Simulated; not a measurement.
```
BeS
1.0
    3.50552     0.00000     0.00000
    1.75276     3.03587     0.00000
    1.75276    -1.01196     2.79796
Be S
1 1
Direct
  0.00143   0.99928   0.99785
  0.49857   0.25072   0.75215
```

No spin polarisation.

Level of theory: PBE (PAW, no SOC). Settings: 12×12×12 k-points, 0.05 eV Fermi–Dirac smearing.

Predict the hole mass and in-plane stress.

The hole mass is 0.21 mₑ out of plane, 1.2 mₑ in plane (at Γ) and the mean in-plane stress (compression positive) is -3.5 GPa.

The levels and masses belong to the bands next to the band gap. The cells carry an imposed strain or load. Masses are band curvatures over ±0.01 Å⁻¹ around the edge. Whether these cells are dynamically stable was not tested. The cell was made from BeS in the zinc blende structure (space group F-43m, No. 216) by this change: biaxial strain +1.67 %, plane normal [111], relaxed out of plane.
